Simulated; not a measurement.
Base system: CsPbBr$_{3}$ (space group R3m, No. 160; a hypothetical phase, not in the database extracts checked).

```cif
data_Br3CsPb
_chemical_formula_sum 'Cs1 Pb1 Br3'
_space_group_name_H-M_alt 'P 1'
_space_group_IT_number 1
_cell_length_a 6.00831
_cell_length_b 6.00831
_cell_length_c 6.00831
_cell_angle_alpha 89.694
_cell_angle_beta 89.694
_cell_angle_gamma 89.694
loop_
_space_group_symop_operation_xyz
  'x, y, z'
loop_
_atom_site_label
_atom_site_type_symbol
_atom_site_fract_x
_atom_site_fract_y
_atom_site_fract_z
_atom_site_occupancy
Cs1 Cs 0.01238 0.01238 0.01238 1
Pb1 Pb 0.49035 0.49035 0.49035 1
Br1 Br 0.48224 0.48224 0.98877 1
Br2 Br 0.98877 0.48224 0.48224 1
Br3 Br 0.48224 0.98877 0.48224 1
```

All numbers come from DFT with PBE, PAW potentials and a 420 eV plane-wave cutoff, no SOC.

Carriers are added at fixed cell with a uniform background; the Fermi–Dirac width is that of 300 K.

One change was made to it. Results:

| quantity | base | after |
|---|---|---|
| Fermi level relative to the doped band's edge (positive inside the band; to 0.05 eV) | – | +0.95 eV |
| gap between the host's bands | 1.81 eV | 1.98 eV |
| largest internal atomic displacement | – | 0.193 Å |

**Question.** Which of these changes matches the shifts?
A) electrons 3.0×10^21 cm⁻³
B) holes 2.0×10^21 cm⁻³
C) electrons 2.0×10^21 cm⁻³
D) holes 3.0×10^21 cm⁻³
E) electrons 5.0×10^21 cm⁻³

**Answer.** D, holes 3.0×10^21 cm⁻³.

Carriers are added with a uniform compensating background; total energy and stress of such cells depend on the potential's zero and are not compared; many-body gap narrowing is missing at this level. With Pb present, leaving out spin-orbit coupling can change the band edges. Stability against distortions was not tested.
